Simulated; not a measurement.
# Si3N4: pressure series

Base system: Si₃N₄ in a cubic structure (space group I-43d, No. 220) that is none of its well-known α, β and γ (spinel) phases.

```
Si3N4
1.0
   -3.22738     3.22738     3.22738
    3.22738    -3.22738     3.22738
    3.22738     3.22738    -3.22738
N Si
8 6
Cartesian
  1.81213   1.81213   1.81213
  0.19844  -0.19844   3.02893
  1.41525   4.64262  -1.41525
  3.02893   0.19844  -0.19844
 -1.41525   1.41525   4.64262
  0.19844   0.19844   0.19844
  4.64262  -1.41525   1.41525
 -0.19844   3.02893   0.19844
  2.42053   3.22738  -1.61369
 -1.61369   2.42053   3.22738
  0.80684   3.22738   1.61369
  1.61369   0.80684   3.22738
  3.22738  -1.61369   2.42053
  3.22738   1.61369   0.80684
```

Cell and atoms are relaxed at each pressure.

Computed with PBEsol, scalar-relativistic without spin-orbit coupling.

```tsv
change	band gap	volume per atom	electron mass
base	3.97 eV	9.60 Å³	0.75 mₑ along k, 0.50 mₑ across (off the special points)
pressure −2 GPa	3.95 eV	9.68 Å³	0.49 mₑ along k, 1.4 mₑ across (off the special points)
pressure −1 GPa	3.96 eV	9.64 Å³	0.48 mₑ along k, 1.3 mₑ across (off the special points)
pressure 0.3 GPa	3.97 eV	9.59 Å³	0.74 mₑ along k, 0.50 mₑ across (off the special points)
pressure 0.7 GPa	3.97 eV	9.58 Å³	0.76 mₑ along k, 0.51 mₑ across (off the special points)
pressure 1.5 GPa	3.98 eV	9.55 Å³	0.76 mₑ along k, 0.50 mₑ across (off the special points)
pressure 3 GPa	3.99 eV	9.50 Å³	0.76 mₑ along k, 0.50 mₑ across (off the special points)
pressure 5 GPa	4.00 eV	9.43 Å³	0.76 mₑ along k, 0.49 mₑ across (off the special points)
pressure 7.5 GPa	4.01 eV	9.34 Å³	0.85 mₑ along k, 0.60 mₑ across (off the special points)
pressure 10 GPa	4.02 eV	9.26 Å³	0.87 mₑ along k, 0.59 mₑ across (off the special points)
```

Load acts through the strain it causes; cell and atoms are relaxed under it. Effective masses come from finite differences of ±0.01 Å⁻¹. Along k means along the line from Γ to the band edge. The band edge is the lowest of the sampled k-points, so masses in different rows can belong to different points: it lies halfway from Γ to H in the base, but a quarter of the way at −1 and −2 GPa. The jump in mass between them is this change of point, not a change in the curvature of one valley. The true minimum can lie between the sampled points, so the gaps can be too large by about as much as they change from row to row, and the masses are curvatures at the sampled points, not at the minimum itself. Stability against distortions was not tested. No other phases were tried under pressure.
